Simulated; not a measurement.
**TiSi2 under a change: Hf on a Ti site, symmetric start**

Base system: a 12-atom supercell of TiSi2 (the metastable C49 phase, space group Cmcm, No. 63; a = 3.546 Å, b = 13.565 Å, c = 3.580 Å) at its relaxed geometry.

Perturbation: one Ti atom is replaced by Hf, atoms relaxed at fixed cell.

All numbers come from PBE, PAW, 420 eV (no spin-orbit coupling), earlier PAW set. Γ-centred 5×7×7 mesh, Fermi–Dirac width 0.05 eV.

```json
[
 {"quantity": "pressure", "base": "0.0 GPa", "changed": "5.1 GPa", "shift": "+5.1 GPa"},
 {"quantity": "energy gained by relaxation", "base": "–", "changed": "0.09 eV", "shift": "–"}
]
```

Final structure:

```
CELL_PARAMETERS angstrom
      1.77297    -6.78252     0.00000
      3.54594     0.00000    -3.57969
      3.54594     0.00000     3.57969
ATOMIC_POSITIONS crystal
  Si 0.87333 0.65446 0.40446
  Si 0.87574 0.15846 0.90846
  Si 0.10945 0.34797 0.59706
  Si 0.10945 0.84706 0.09797
  Si 0.50655 0.00096 0.75096
  Si 0.50697 0.49575 0.24575
  Si 0.50590 0.00087 0.24607
  Si 0.50590 0.49607 0.75087
  Hf 0.20648 0.82328 0.57328
  Ti 0.20899 0.32282 0.07282
  Ti 0.79561 0.17554 0.42675
  Ti 0.79561 0.67675 0.92554
```

In so small a cell the defect repeats every few ångströms: this is an ordered compound, not a dilute defect. The defect started on the symmetric site and kept its symmetry, so it may sit on a saddle. The final runs are not spin-polarised. The defect cell is not spin-polarised.
